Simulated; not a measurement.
Unnamed-code run on CsAu (P4mm, 2 atoms in the cell): relaxation of the atoms.

Computed with LDA (PW92), default PAW files made with PBE (plane waves; the unnamed code).

The change in words: one atom moved by 0.15 angstrom; relax: default → atoms; relax.f_tol: default → 0.002 eV/Å. Reference geometry:
```xyz
2
Lattice="4.3043 0.0000 0.0000 0.0000 4.3043 0.0000 0.0000 0.0000 4.3043" Properties=species:S:1:pos:R:3 pbc="T T T"
Cs     0.0000     0.0000     0.0000
Au     2.1521     2.1521     2.1521
```

Reference input (self-consistent single point, DFT, LDA (PW92), plane waves, default PAW files made with PBE): basis.ecutwfc = 420 eV; kpoints.mp_grid.grid = 6 6 6; hamiltonian.xc = lda; hamiltonian.pseudopotentials = {kind: paw} (the program's default PAW files); scf.occupations.method = fermi_dirac; scf.occupations.width = 0.02 eV. This run's input differs from it in these lines:

```diff
@@ -6,3 +6,3 @@
   atoms:
-    - { symbol: Cs, position_ang: [0.000000, 0.000000, 0.000000] }
+    - { symbol: Cs, position_ang: [0.000000, 0.000000, 0.149999] }
     - { symbol: Au, position_ang: [2.152132, 2.152132, 2.152132] }
@@ -17,2 +17,4 @@
   occupations: { method: fermi_dirac, width: 0.02 }
+relax:
+  f_tol: 0.002
 output:
```

The program printed (abridged):

```
   [... SCF lines of the steps left out ...]
relax step   1: F+E_penalty+E_count = -18370.06602443 eV  Δ(F+E_penalty+E_count) = +0.000e0 eV  max|allowed force component| = 7.459e-2 eV/Å  Δτ_max = 0.0000 Å  (6 SCF iters, dr2 threshold 1.00e-7 eV, accepted)
relax step   2: F+E_penalty+E_count = -18370.06819391 eV  Δ(F+E_penalty+E_count) = -2.169e-3 eV  max|allowed force component| = 5.787e-2 eV/Å  Δτ_max = 0.0163 Å  (5 SCF iters, dr2 threshold 3.48e-7 eV, accepted)
relax step   3: F+E_penalty+E_count = -18370.07156669 eV  Δ(F+E_penalty+E_count) = -3.373e-3 eV  max|allowed force component| = 5.400e-3 eV/Å  Δτ_max = 0.0532 Å  (7 SCF iters, dr2 threshold 2.09e-7 eV, accepted)
relax step   4: F+E_penalty+E_count = -18370.07159625 eV  Δ(F+E_penalty+E_count) = -2.957e-5 eV  max|allowed force component| = 7.097e-5 eV/Å  Δτ_max = 0.0055 Å  (6 SCF iters, accepted)
the relaxation is at rest under the 8 symmetry operations that the run kept from its start: a minimum is not shown …
Free energy (F): -18370.071596 eV
Internal energy: -18370.071596 eV  (E = F + TS)
E sigma→0 (E₀):  -18370.071596 eV
Fermi energy:    6.764987 eV
--- Forces (eV/Å), atoms counted from 1 ---
  atom   1  Cs     0.00000000     0.00000000     0.00004439
  atom   2  Au     0.00000000     0.00000000    -0.00009755
--- Stress (GPa, compression-positive) ---
       -2.394903       0.000000      -0.000000
        0.000000      -2.394903       0.000000
       -0.000000       0.000000      -2.394904
  P = ⅓ Tr σ = -2.3949 GPa (-23.949 kbar)
  The stress holds the Pulay correction. Without it, at fixed plane waves, as pw.x and ABINIT print it: P = -2.4006 GPa
--- Relaxed structure (4 steps of the walk, 4 accepted, 0 SCFs on fresh bases) ---
  F+E_penalty+E_count = -18370.07159625 eV   max|allowed force component| = 7.097e-5 eV/Å
  atoms:
    - { symbol: Cs, position: [-2.446975692793866e-36, 0.0, 0.017411179964370697] }
    - { symbol: Au, position: [0.5, 0.5, 0.5174377512350167] }
```

The run converged. 

Summary of the result:
Free energy E − TS (on the zero of these files): -18370.0716 eV
Top of the valence band (on the code's own zero): 6.31 eV
Gap on the k-point mesh: 0.93 eV
Pressure: -2.39 GPa
Relaxation steps: 4

The starting cell comes from a database of computed structures (which also holds hypothetical and non-ambient phases and stackings), without a prior relaxation at this level. Its lattice was rescaled by up to half a per cent. For this run, on top of that: one atom moved by 0.15 angstrom. Spin-orbit coupling is off. The relaxation keeps the symmetry of its start, so its end need not be a minimum. The unnamed code's pressure includes its estimate of the finite-basis (Pulay) stress.

Keys are those of the unnamed code.
